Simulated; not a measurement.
# Polytypes of GaAs

Each stacking of close-packed layers was relaxed in full (another structure type may lie lower); h and c name layers with hexagonal and cubic neighbours, and n counts the layers along c. The k-point meshes leave errors of the order of half a meV per atom in these differences.

Methods: PBE (plane waves to 420 eV, PAW); HSE06 (plane waves to 420 eV, PAW). Geometries and values that name no level are of the first. Spin–orbit coupling is left out; PBE gaps are too small against experiment. HSE06 ran on meshes of its own (6×6×3); its edges and gaps are taken over the mesh and over extra points off it, mostly where PBE has its edges.

| polytype (h, c layers) | hexagonality (%) | space group | a (Å) | c/(n a) | E − E(3C), PBE (meV/atom) | PBE gap (eV) | HSE06 gap (eV) |
|---|---|---|---|---|---|---|---|
| 8H (hccchccc) | 25 | P6_3mc | 4.059 | 0.8184 | +2.8 | – | – |
| 6H (hcchcc) | 33 | P6_3mc | 4.058 | 0.8191 | +3.8 | – | – |
| 5H (hccch) | 40 | P3m1 | 4.057 | 0.8196 | +4.7 | 0.16 | – |
| 7H (hcchhch) | 57 | P3m1 | 4.055 | 0.8209 | +6.7 | – | – |
| 18R (hcchhh) | 67 | R3m | 4.054 | 0.8216 | +7.9 | – | – |
| 8H (hchhhchh) | 75 | P6_3mc | 4.053 | 0.8223 | +8.8 | – | – |
| 2H (hh) | 100 | P6_3mc | 4.050 | 0.8240 | +12.0 | – | 1.01 |
